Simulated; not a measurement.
Terminations of the (111)A surface of zinc-blende AlP (Al plane on top), measured from the surface '2x2 with 3 H on 4 top atoms'. Atoms come from or go to: Al: fcc Al, H: ½ H2(g), In: tetragonal indium, Mg: hcp Mg, O: ½ O2(g), P: black phosphorus, Si: silicon. ΔE is the energy of forming the row's surface from that one (negative: more stable at these reservoirs); the vacuum level's shift is aligned on the shared bottom. No zero-point or thermal terms. These are constructed structures in small cells; real faces may alloy, dewet or reconstruct in larger ones, and not all known structures of the face are among them. Slabs of about 17 Å, Fermi-Dirac smearing of 0.025 eV. Bottom of the slabs: H caps. Relaxed from the named starts with such symmetry as they have, on meshes of like density; energies extrapolated to zero smearing; spin only where a row says so; no spin-orbit coupling, no U. Brackets mark spin-polarised runs, whose order is one that fits the cell. Where a second, spin-polarised start was run, the lower counts. A dash marks a value that is undefined for that row (no clear gap, or no work function of a gapped slab) or was not read reliably on its mesh.

The numbers are results of PBE (plane waves to 420 eV, PAW), not measurements.

| surface | atoms added per 1x1 | ΔE per 1x1 (eV) | slab gap (eV) | shift of the vacuum level (eV) | work function (eV) |
|---|---|---|---|---|---|
| P trimer, 2x2 | -0.75 H, +0.75 P | … | 0.83 | 0.22 | – |
| 2x2 In adatom at T4 | -0.75 H, +0.25 In | 0.52 | 0.40 | -1.12 | – |
| 2x2 Mg adatom at H3 [spin, 3.0 μB a cell] | -0.75 H, +0.25 Mg | 0.83 | 0.24 | -1.64 | – |
| 2x2 with 3 OH on 4 top atoms [spin start, no net moment] | +0.75 O | -2.66 | 1.58 | -0.35 | – |
| 2x2 Mg adatom at T4 [spin, 1.0 μB a cell] | -0.75 H, +0.25 Mg | 0.71 | – | -1.56 | – |
| 2x2 O adatom at T4 (3 Al–O bonds formed; 1 O–P bonds broke) [spin, 0.6 μB a cell] | -0.75 H, +0.25 O | 0.00 | – | -1.35 | – |
| 2x2 Al adatom at T4 | +0.25 Al, -0.75 H | … | 0.50 | -1.08 | – |
| 2x2 with 3 H on 4 top atoms | none | 0.00 | 1.53 | 0.00 | – |
| 2x2 Si adatom at T4 [spin, 1.0 μB a cell] | -0.75 H, +0.25 Si | 0.65 | 0.41 | -0.96 | – |
| H on every top atom [spin start, no net moment] | +0.25 H | 0.22 | – | 0.75 | 7.06 |
| relaxed from the ideal Al-terminated 1x1 (like top atoms buckled by 0.7 Å) [spin, 2.9 μB a cell] | -0.75 H | 0.80 | – | -0.92 | – |
| 2x2 P adatom at H3 | -0.75 H, +0.25 P | … | 1.20 | -0.40 | – |

### Question
Fill in the missing entries.

### Answer

- P trimer, 2x2, ΔE per 1x1 (eV): -0.07
- 2x2 Al adatom at T4, ΔE per 1x1 (eV): 0.60
- 2x2 P adatom at H3, ΔE per 1x1 (eV): 0.29
